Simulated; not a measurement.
Take CsPbCl$_{3}$ in the cubic perovskite structure (space group Pm-3m, No. 221; a = 5.619 Å) as the base.

Now apply this change: hydrostatic tension (pressure −1 GPa).

Levels (PAW): PBEsol (420 eV, spin-orbit coupling left out); r2SCAN (500 eV, without spin-orbit coupling); HSE06 (420 eV, no spin-orbit coupling).

One geometry, relaxed with PBEsol, under each level:

```tsv
level	band gap	lowest conduction level above the VBM at special points	pressure
PBEsol	2.02 eV	R 2.02 eV; M 2.56 eV; X 3.01 eV; Γ 3.47 eV	-1.00 GPa
r2SCAN	(withheld)	(withheld)	(withheld)
HSE06	2.85 eV	R 2.85 eV; M 3.40 eV; X 3.87 eV; Γ 4.34 eV	–
```

Task: Give the withheld r2SCAN results.

Result: 
- r2SCAN, band gap: 2.52 eV
- r2SCAN, lowest conduction level above the VBM at special points: R 2.52 eV; M 3.06 eV; X 3.52 eV; Γ 4.07 eV
- r2SCAN, pressure: -0.36 GPa

Single points use the geometry relaxed with PBEsol. Their cutoffs differ, which shifts pressures a little. HSE06 gaps are upper bounds (no full band path). Spin-orbit coupling, missing from the scalar runs, can matter with Pb. Load acts through the strain it causes; cell and atoms are relaxed under it. No phonon test of stability was made. Many cubic perovskites are stable only at high temperature; tilts and polar distortions were not tested. This is not the structure that CsPbCl3 has at room temperature and ambient pressure.
